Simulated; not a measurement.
Migration barriers of dopant-vacancy pairs in oxides: PBE bands (plane waves to 420 eV, PAW, climbing-image NEB) beside the CHGNet universal potential on its own band (it has no charge state). Forward barriers of single hops from the lowest site run, static nuclei, no finite-size correction. The rows are a random draw from the bands that converged and passed our checks of state and shape. Saddle orders were checked for a part of the study's bands only and are not shown. Vacancies start on their lattice site; split forms were not set up. Charge states are imposed.

```csv
Defect,Route,"Hop (Å), direction in the unit cell","End over start, densest mesh run (eV)",Cell and PBE mesh,CHGNet k-points,PBE (eV)
"Ti-vacancy pair (Ti on Zr, O vacant) in monoclinic ZrO2, charge +2",a nearby O jumps into the vacancy (Ti-vacancy distance between ideal sites 2.06 → 4.59 Å),"2.41 along (0.14, 0.33, -0.26)",0.58,"96 sites, Γ",none,0.90
"Ti-vacancy pair (Ti on Zr, O vacant) in monoclinic ZrO2, charge +2",a nearby O jumps into the vacancy (Ti-vacancy distance between ideal sites 2.06 → 2.17 Å),"2.44 along (0.00, -0.11, 0.44)",0.04,"96 sites, Γ",none,0.86
"Ti-vacancy pair (Ti on Zr, O vacant) in monoclinic ZrO2, charge +2",a nearby O jumps into the vacancy (Ti-vacancy distance between ideal sites 2.06 → 2.08 Å),"2.54 along (0.11, -0.44, 0.18)",-0.03,"96 sites, Γ",none,0.83
"Al-vacancy pair (Al on Zr, O vacant) in monoclinic ZrO2, charge +1",a nearby O jumps into the vacancy (Al-vacancy distance between ideal sites 2.06 → 2.17 Å),"2.57 along (-0.01, -0.13, 0.46)",0.04,"96 sites, Γ",none,1.12
"Ti-vacancy pair (Ti on Zr, O vacant) in monoclinic ZrO2, charge +2",a nearby O jumps into the vacancy (Ti-vacancy distance between ideal sites 2.06 → 3.84 Å),"2.60 along (0.01, -0.10, -0.47)",0.47,"96 sites, Γ",none,1.28
"Al-vacancy pair (Al on Zr, O vacant) in monoclinic ZrO2, charge +1",a nearby O jumps into the vacancy (Al-vacancy distance between ideal sites 2.06 → 3.84 Å),"2.61 along (0.03, -0.10, -0.47)",0.74,"96 sites, Γ",none,1.26
```

Problem. What does CHGNet give for each row, and how does it differ from PBE over these rows?

Solution. In the order of the rows: 0.95, 0.58, 0.76, 0.71, 0.87, 0.88 eV. Against PBE it lies higher in 0 of 6 rows and lower in 4 (differences over 0.07 eV). The mean difference is -0.25 eV (median -0.33) and the mean size 0.27 eV; the largest, -0.41 eV, is in row 4.
